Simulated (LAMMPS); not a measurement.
An MD run on a symmetric tilt boundary about [001] in Cu3Au (L1_2), boundary plane (310).

Level of theory: classical MD, pair style eam, the elements' _u3.eam files (universal-3 set of Foiles, Baskes and Daw); code LAMMPS.

Σ5, energy 0.62 J/m² at 0 K; heated in steps, 60 ps sampled at each, free outer surfaces; steps at which the grains lost their order are left out. "Disordered" refers to the crystal lattice, not to which sites Cu and Au hold: real Cu3Au loses its L1_2 chemical order well below the upper temperatures here, but runs this short leave atoms in the grains too little time to swap sites.

```json
[
 {"T (K)": "600", "disordered width (Å)": "3.0", "disordered share in the grains": "0.00"},
 {"T (K)": "840", "disordered width (Å)": "3.5", "disordered share in the grains": "0.00"},
 {"T (K)": "960", "disordered width (Å)": "…", "disordered share in the grains": "0.00"},
 {"T (K)": "1080", "disordered width (Å)": "…", "disordered share in the grains": "0.01"}
]
```

### Question
Some entries are withheld; supply them.

### Answer

- 1080, disordered width (Å): 10.3
- 960, disordered width (Å): 4.9
